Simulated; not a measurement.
We consider cubic perovskite CsPbF3, described by r²SCAN+SOC (PAW).

Settings: plane-wave cutoff 560 eV, 8×8×8 k mesh, Fermi–Dirac smearing 0.01 eV, PAW data made under PBE.

Computed points:

```csv
V (Å³/atom),E − E_lowest (meV/atom)
21.173,13.08
21.623,5.58
22.074,1.34
22.524,0.00
22.975,1.25
23.425,4.80
23.875,10.40
```

Question: What bulk modulus B0 and pressure derivative B′ does a third-order Birch–Murnaghan fit give?

Answer: V0 = 22.523 Å³/atom, B0 = 45.9 GPa, B′ = 4.8 (fit to the energies at full precision).

Note: the relaxation could not lower the start's symmetry, so the cell can be a saddle point above a distorted one.

The result took around 30 core-minutes (rough).
